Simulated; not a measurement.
Most stable of the computed structures of the (0001) surface of 4H silicon carbide (Si plane on top) against the chemical potentials. Δμ(H) counts from half an H2 molecule at 0 K; Δμ(Si) runs from -0.41 eV (C-rich) to 0 (Si-rich), a span set by the bulk's formation energy. Candidates: (√3x√3)R30° Si adatom at H3; ideal Si-terminated 1x1; 2x2 C adatom at H3; Si trimer, 2x2; (√3x√3)R30° C adatom at T4; 2x2 Si adatom at T1; 2x2 C adatom at T4; (√3x√3)R30° C adatom at H3; full Si adlayer on top sites; 2x2 C adatom at T1; (√3x√3)R30° Si adatom at T4; C trimer, 2x2; 2x2 Si adatom at T4; 2x2 cell from a buckled start; H on every top atom; 2x2 Si adatom at H3; 2x2 Si vacancy. Reservoirs: Si: silicon, C: graphite. These are constructed structures in small cells; real faces may alloy, dewet or reconstruct in larger ones, and not all known structures of the face are among them. Slabs of about 10 Å, Fermi-Dirac smearing of 0.025 eV. Bottom of the slabs: H caps. Relaxed from the named starts with such symmetry as they have, on meshes of like density; energies extrapolated to zero smearing; some of the candidates, such as the ideal 1x1 face and the 2x2 adatoms at T1, run with spin polarisation, in an order that fits the cell; no spin-orbit coupling, no U.

All values below come from PBE (plane waves to 420 eV, PAW).

```json
[
 {"Δμ(H) (eV)": "-2.0", "Δμ(Si) = -0.41 eV": "(√3x√3)R30° Si adatom at T4", "Δμ(Si) = -0.31 eV": "(√3x√3)R30° Si adatom at T4", "Δμ(Si) = -0.20 eV": "(√3x√3)R30° Si adatom at T4", "Δμ(Si) = -0.10 eV": "(√3x√3)R30° Si adatom at T4", "Δμ(Si) = 0.00 eV": "(√3x√3)R30° Si adatom at T4"},
 {"Δμ(H) (eV)": "-1.5", "Δμ(Si) = -0.41 eV": "(√3x√3)R30° Si adatom at T4", "Δμ(Si) = -0.31 eV": "(√3x√3)R30° Si adatom at T4", "Δμ(Si) = -0.20 eV": "(√3x√3)R30° Si adatom at T4", "Δμ(Si) = -0.10 eV": "(√3x√3)R30° Si adatom at T4", "Δμ(Si) = 0.00 eV": "(√3x√3)R30° Si adatom at T4"},
 {"Δμ(H) (eV)": "-1.0", "Δμ(Si) = -0.41 eV": "?", "Δμ(Si) = -0.31 eV": "?", "Δμ(Si) = -0.20 eV": "H on every top atom", "Δμ(Si) = -0.10 eV": "H on every top atom", "Δμ(Si) = 0.00 eV": "H on every top atom"},
 {"Δμ(H) (eV)": "-0.5", "Δμ(Si) = -0.41 eV": "H on every top atom", "Δμ(Si) = -0.31 eV": "H on every top atom", "Δμ(Si) = -0.20 eV": "H on every top atom", "Δμ(Si) = -0.10 eV": "H on every top atom", "Δμ(Si) = 0.00 eV": "H on every top atom"},
 {"Δμ(H) (eV)": "0.0", "Δμ(Si) = -0.41 eV": "H on every top atom", "Δμ(Si) = -0.31 eV": "H on every top atom", "Δμ(Si) = -0.20 eV": "H on every top atom", "Δμ(Si) = -0.10 eV": "H on every top atom", "Δμ(Si) = 0.00 eV": "H on every top atom"}
]
```

**Question.** What belongs in the gaps?

**Answer.** 
- -1.0, Δμ(Si) = -0.41 eV: H on every top atom
- -1.0, Δμ(Si) = -0.31 eV: H on every top atom
